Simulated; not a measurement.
**Short convergence ladders for a (001) slab of Be (cut from a parent of space group no. 194; 6 atoms in the cell)**

```yaml
crystal:
  lattice:
    - [2.27855, 0.00000, 0.00000]
    - [-1.13928, 1.97328, 0.00000]
    - [0.00000, 0.00000, 22.90520]
  atoms:
    - { symbol: Be, position: [0.66667, 0.33333, 0.30561] }
    - { symbol: Be, position: [0.33333, 0.66667, 0.38336] }
    - { symbol: Be, position: [0.66667, 0.33333, 0.46112] }
    - { symbol: Be, position: [0.33333, 0.66667, 0.53888] }
    - { symbol: Be, position: [0.66667, 0.33333, 0.61664] }
    - { symbol: Be, position: [0.33333, 0.66667, 0.69439] }
```

Base method: PBE (plane waves, PAW).

Base settings: basis.ecutwfc = 30.9 Ry; kpoints.mp_grid.grid = 15 15 1; hamiltonian.xc = pbe; hamiltonian.pseudopotentials = {kind: paw} (the program's default PAW files); scf.occupations.method = fermi_dirac; scf.occupations.width = 0.0073 Ry.

The count of work is k-points × plane waves × bands × iterations; it is no time. 

**The plane-wave cutoff**

The mesh stays at the base's, so the ladder's end is converged at best in this setting alone.

Only quantities that move along the ladder and can be compared are tabulated.

```csv
basis.ecutwfc,free energy less the last step's (meV/atom),largest difference of a force vector from the last step's (eV/Å),count of work / last
15.4 Ry,64.45,0.005,0.13
18.4 Ry,24.42,0.017,0.15
21.7 Ry,6.46,0.005,0.21
26.1 Ry,1.42,0.001,0.28
30.9 Ry,0.22,0.000,0.35
37.1 Ry,0.02,0.000,0.45
46.3 Ry,0.01,0.000,0.65
61.7 Ry,0.00,0.000,1.0
```

Coarsest basis.ecutwfc that holds the free energy within 0.5 meV/atom of the last step, with all finer ones: 30.9 Ry, at 0.35 of the last step's count of work; the step before is off by 1.4 meV/atom.

Coarsest basis.ecutwfc that holds the forces within 0.01 eV/Å of the last step, with all finer ones: 21.7 Ry, at 0.21 of the last step's count of work; the step before is off by 0.017 eV/Å.

**The depth of the relaxed slab**

On a (001) slab of Be (cut from a parent of space group no. 194; 2 atoms in the cell), and deeper slabs.

In this ladder: relax = atoms; relax.f_tol = 0.02 eV/Å.

Surface energy = (E_slab − N e_bulk)/2A, with e_bulk from the bulk crystal on its finest mesh (1020 k-points); errors per atom of slab and bulk, whose meshes differ, grow with N.

The mesh stays at the base's, so the ladder's end is converged at best in this setting alone.

Only quantities that move along the ladder and can be compared are tabulated.

```tsv
atoms	surface energy (J/m²)	relaxation steps
2	1.692	4
4	1.789	4
8	1.746	3
10	1.742	3
```

Smallest size that holds the surface energy within 0.02 J/m² of the last step, with all finer ones: 8; the step before is off by 0.047 J/m².

On the base run: the starting cell has typed, rounded lattice constants, without a prior relaxation at this level. The slab is cut from that crystal, and its faces are unrelaxed. Its lattice was rescaled by up to half a per cent.

Keys are those of the program.
